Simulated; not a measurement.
System: CrCl₂ (Pnnm, No. 58). Method: HSE06 (PAW).

Run with plane-wave cutoff 460 eV, 8×4×4 k mesh (along the axes of the cell as run), Fermi–Dirac smearing 0.01 eV, spin-polarised with parallel moments, scalar-relativistic PAW data made under PBE.

Computed at the level's own relaxed cell.

Problem. Estimate the band gap, smallest direct gap on the k points sampled, direct gap at Γ and magnetic moment (largest site, within a sphere) that the calculation returns.

Solution. 
band gap: 3.52 eV (indirect)
smallest direct gap on the k points sampled: 3.71 eV
direct gap at Γ: 3.85 eV
magnetic moment (largest site, within a sphere): 3.46 μB

Note: the magnetic order was assumed, not searched for or taken from measurement; the volume lies 10 % above that of the published cell.

Moments are spin moments.

Static lattice: no zero-point or thermal effects.

It cost very roughly 3 core-hours of CPU time.
